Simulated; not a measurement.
Computed with PBE (plane waves to 420 eV, PAW).

Planar average of the electrostatic potential across the slab, in eV from the Fermi level, for H on the 1x1 (0001) surface of WC-type WN (cut with top plane W), one in a 1x1 cell, started at the site 'hollow W-W-W':

(z (Å), V (eV)): (5.25, 5.19); (5.54, 5.19); (5.83, 5.18); (6.12, 5.18); (6.42, 5.17); (6.71, 5.14); (7.00, 5.10); (7.29, 4.99); (7.58, 4.78); (7.88, 4.34); (8.17, 3.44); (8.46, 1.65); (8.75, -1.96); (9.04, -9.10); (9.33, -17.12); (9.62, -21.76); (9.92, -21.01); (10.21, -15.53); (10.50, -9.34); (10.79, -9.13); (11.08, -11.03); (11.38, -10.03); (11.67, -8.91); (11.96, -13.98); (12.25, -20.75); (12.54, -23.59); (12.83, -21.13); (13.12, -14.55); (13.42, -8.89); (13.71, -9.75); (14.00, -11.34); (14.29, -9.78); (14.58, -8.97); (14.88, -14.68); (15.17, -21.23); (15.46, -23.62); (15.75, -20.72); (16.04, -13.94); (16.33, -9.08); (16.62, -10.22); (16.92, -11.04); (17.21, -9.11); (17.50, -9.77); (17.79, -16.30); (18.08, -21.69); (18.38, -22.27); (18.67, -17.72); (18.96, -10.25); (19.25, -5.45); (19.54, -2.05); (19.83, 1.76); (20.12, 3.26); (20.42, 3.93); (20.71, 4.21); (21.00, 4.33); (21.29, 4.39); (21.58, 4.41); (21.88, 4.42); (22.17, 4.42); (22.46, 4.43); (22.75, 4.43); (23.04, 4.43); (23.33, 4.43); (23.62, 4.43)

Set-up: 8 atoms, 8.6 Å thick at the start under the adsorbate (thin: gaps and levels are the slab's own); mesh 12x12x1; 0.1 eV smearing; dipole correction on; 3 atoms held, the rest relaxed; held to the start's symmetry, so lower structures may exist; no spin, no spin-orbit, no U, no dispersion correction. At the end it is bonded to W. In PBE it is, or lies within 0.03 eV of, the lowest of the starts that converged.

Task: The surface cell has an area of 7.12 Å². What dipole along the normal does the step between the two vacuum levels imply?

Result: the top vacuum level lies 0.76 eV below the bottom one; p = −ε₀ A ΔV (ε₀ = 0.005526 e/(V·Å)) gives 0.03 e·Å a cell.
